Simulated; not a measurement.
Start from CdSe in the wurtzite structure (space group P6_3mc, No. 186; a = 4.340 Å, c = 7.078 Å). Axes: x lies along a and z along c of the hexagonal cell.

Calculations: DFT with r2SCAN, PAW potentials and a 500 eV plane-wave cutoff, spin-orbit coupling left out, earlier PAW set.

Strains are applied to the cell and any free atomic positions relax; under biaxial strain the out-of-plane vector relaxes too.

One change was made to it. Results:

| quantity | base | after |
|---|---|---|
| band gap | 1.10 eV | 1.27 eV |
| pressure (mean of the normal stresses, compression positive) | 0.01 GPa | 4.39 GPa |
| valence-band top at Γ (three highest levels, from the VBM) | 0.00, 0.00, -0.04 eV | 0.00, 0.00, -0.06 eV |
| electron mass | 0.093 mₑ along c, 0.100 mₑ across (at Γ) | 0.100 mₑ along c, 0.11 mₑ across (at Γ) |

Name the change that was made.
A) biaxial strain −0.20 %, plane normal [001], relaxed out of plane
B) isotropic strain +3.74 %
C) isotropic strain −2.38 %
D) biaxial strain −2.94 %, plane normal [001], relaxed out of plane
E) isotropic strain +3.81 %

C, isotropic strain −2.38 %. For comparison, the band gap in the other runs: biaxial strain −0.20 %, plane normal [001], relaxed out of plane gives 1.10 eV; biaxial strain −2.94 %, plane normal [001], relaxed out of plane gives 1.01 eV; isotropic strain +3.81 % gives 0.83 eV; isotropic strain +3.74 % gives 0.84 eV.

Effective masses come from finite differences of ±0.01 Å⁻¹. No phonon test of stability was made.
